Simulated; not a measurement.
A bare CoAl wire along [100], square section, 13 atoms a period (9 Co and 4 Al, so richer in cobalt than bulk CoAl), relaxed period 2.638 Å, atoms relaxed at each strain.

```csv
strain,energy (meV a period),axial force (nN)
-0.015,+14.5,-1.26
+0.015,+13.6,+1.05
```

The numbers are results of PBE (plane waves to 420 eV, PAW), not measurements. Mesh 1×1×22. No spin polarisation, so a magnetic state wasn't tested. Isolated but for its images some 11 Å away. An idealised model, cut from the bulk lattice. It keeps the symmetry and period of its start, so it need not be a minimum against all distortions. Buckling under compression is shut out by symmetry and the short period. Energies are free energies at a Fermi–Dirac width of 0.05 eV, from the unstrained cell.

Largest distance between nuclei across the axis 7.7 Å.

Problem. Work out the axial stiffness dF/dε in two ways, and what it means for a modulus.

Solution. From the forces: (+1.05 − (-1.26))/0.030 = 77.0 nN. From the energies: (E₊ + E₋)/(ε² c) = 0.0281 eV/(0.015² × 2.638 Å) = 47.34 eV/Å = 75.8 nN. The two agree to within 2 %. A modulus needs an area, which is a convention at this size: a disc as wide as the nuclei (7.7 Å) gives 165 GPa, one 2.5 Å wider 94 GPa.
